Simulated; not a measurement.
Starting structure for a constructed model of the (111) surface of fcc Pd, a layer of Os in place of the third plane (bottom of the slab: a bare face, its two planes held).

```xyz
6
Lattice="2.7886 0.0000 0.0000 -1.3943 2.4150 0.0000 0.0000 0.0000 27.5000" Properties=species:S:1:pos:R:3 pbc="T T T"
Pd     0.0000     1.6100     8.0278
Pd     1.3943     0.8050    10.3047
Pd     0.0000     0.0000    12.5816
Os     0.0000     1.6100    14.8884
Pd     1.3943     0.8050    17.1953
Pd     0.0000     0.0000    19.4722
```

The numbers are results of PBE (plane waves to 420 eV, PAW), not measurements.

Set-up: 6 atoms, 11.4 Å thick at the start; mesh 15x15x1; 0.1 eV smearing; dipole correction on; 2 atoms held, the rest relaxed; symmetry of the start imposed; no spin, no spin-orbit, no U. Held atoms (counted from 1): 1, 2.

### Question
Which atoms move most when this structure relaxes, how far, and what energy is gained?

### Answer
the energy falls by 0.13 eV. In PBE it is, or lies within 0.01 eV a 1x1 cell of, the lowest of the 2 structures of its composition computed so far; larger cells were not tried. Moves over a fifth of the largest (Å, atoms counted from 1):

```
atom    Δx    Δy     Δz
----  ----  ----  -----
Pd5   0.00  0.00  -0.24
Pd6   0.00  0.00  -0.22
Os4   0.00  0.00  -0.10
```

Path of the relaxation:

| step | E − E_final (eV) | largest force component (eV/Å) |
|---|---|---|
| 1 | 0.135 | 1.034 |
| 2 | 0.040 | 0.647 |
| 3 | 0.002 | 0.134 |
| 4 | 0.000 | 0.098 |
| 5 | 0.000 | 0.002 |
| 6 | 0.000 | 0.002 |
